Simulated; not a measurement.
Tunnelling through a barrier is set by its complex band structure: the current falls as exp(−2κd) with the smallest κ.

Here is the system:

```xyz
4
Lattice="4.3399 0.0000 0.0000 2.1700 6.7795 -0.0363 2.1700 -0.2249 1.2325" Properties=species:S:1:pos:R:3 pbc="T T T"
B      4.3399     4.9160     0.8971
B      4.3399     1.6387     0.2990
N      1.4466     1.6387     0.2990
N      7.2332     4.9160     0.8971
```

Space group of this cell: P6_3/mmc. The cell was relaxed by PBE-D3(BJ); by r2SCAN its mean pressure is -1.3 GPa.

Transport runs along the normal of the first two printed cell vectors, the (111) plane of the conventional cell.

No gap correction and no spin-orbit coupling; mid-gap values are interpolated between computed energies.

Question: Predict the band gap and the smallest decay constant κ at mid-gap from r2SCAN run with an electronic-structure code.

Answer: Gap 4.20 eV on a 24×24×24 mesh; κ = 0.338 1/Å, at (0.000, 0.333) of the in-plane reciprocal vectors. At the zone centre, at the nearest computed energy, the slowest state has κ = 0.36 1/Å.
